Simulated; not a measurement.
## W vacancy + Ta on the W site (V_W+Ta_W) (bcc W host)

The numbers are results of PBE, PAW (plane waves to 420 eV), not measurements. Cell and caveats: 54-site cell; 4×4×4 shifted k-points; start: the W site; W 2.76 Å away; no spin–orbit coupling; not converged in cell size; the relaxation kept the symmetry of the starting site; relaxed from one start, so a lower configuration may exist.

Neighbours after relaxation, in Å: of the emptied site: Ta 2.67, W 2.73, W 2.73, W 2.73, W 2.73, W 2.75, W 2.75, W 2.75 (the shell may go on); of the Ta atom: W 2.75, W 2.75, W 2.75, W 2.79, W 2.79, W 2.79, W 2.85.

Formation energies E_f are those of the neutral cell. Chemical conditions: host crystal and elements as references (Δμ(W) = 0.00 eV, Δμ(Ta) = 0.00 eV; Ta taken from its element, since no compound that bounds it was computed at this level; only phases computed here count, gases as isolated molecules at 0 K). Reference phases: Ta: bcc Ta, W: bcc W.

| charge | moment (μB) | point group | largest move off a lattice site (Å) | E_f, host crystal and elements as references (eV) |
|---|---|---|---|---|
| 0 | not spin-polarised | C3v | 0.08 | 2.66 |

Point groups are those of the whole cell at tolerances of 0.03 and 0.1 Å ("near" where only the looser one holds); none is given for unsettled states.

All states together cost around 30 core-minutes (rough).
